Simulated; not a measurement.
Take CdI2 in the CdI2 type structure (space group P-3m1, No. 164; layered, stacked along the Cartesian z axis) as the base.

```
CELL_PARAMETERS angstrom
      4.24201     0.00000     0.00000
     -2.12100     3.67369     0.00000
      0.00000     0.00000     6.82509
ATOMIC_POSITIONS crystal
  Cd 0.00000 0.00000 0.00000
  I  0.33333 0.66667 0.25349
  I  0.66667 0.33333 0.74651
```

Levels (PAW): PBE-D3(BJ) (420 eV, no spin-orbit coupling); HSE06 (420 eV, no spin-orbit coupling).

Its gap is 2.30 eV with PBE-D3(BJ) and 3.25 eV with HSE06.

Modification: a free-standing slab of 2 layers (6 atoms, 3 a layer) is cut normal to the stacking axis, with 15 Å of vacuum and the in-plane cell relaxed.

With PBE-D3(BJ) the gap becomes 2.36 eV.

Task: If the HSE06 correction stayed the same, what would the HSE06 gap be, and what does the HSE06 run give?

Result: A rigid correction of +0.95 eV gives 3.31 eV. The HSE06 run gives 3.32 eV, so the two effects roughly add.

Single points use the geometry relaxed with PBE-D3(BJ). HSE06 gaps are upper bounds (no full band path). With I present, leaving out spin-orbit coupling can change the band edges. No phonon test of stability was made.
